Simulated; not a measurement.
GeS₂ (I-42d, No. 122, 6 atoms in the cell; start mp-7582), treated with PBEsol (PAW).

Numerical settings: plane-wave cutoff 500 eV, 10×10×10 k mesh, gaussian smearing 0.02 eV, scalar-relativistic PAW data made under PBE.

Cell (relaxed at this level):

```
GeS2
1.0
   -2.79820     2.79820     4.49809
    2.79820    -2.79820     4.49809
    2.79820     2.79820    -4.49809
Ge S
2 4
Cartesian
  0.00000   0.00000   0.00000
  0.00000   2.79820   2.24905
  1.39910   1.47195   3.37357
  1.47195  -1.39910   5.62261
  1.39910   1.32625  -1.12452
  1.32625   4.19731   1.12452
```

Q: Estimate the band gap that the calculation returns.

A: 
* **band gap**: 2.37 eV (on the SCF k mesh)

Note: the relaxation could not lower the start's symmetry, so the cell can be a saddle point above a distorted one.

Spin–orbit coupling is not included.

Static lattice: no zero-point or thermal effects.

A start named mp-… is a Materials Project structure, which need not be a measured phase.

The program is a code for electronic structure.
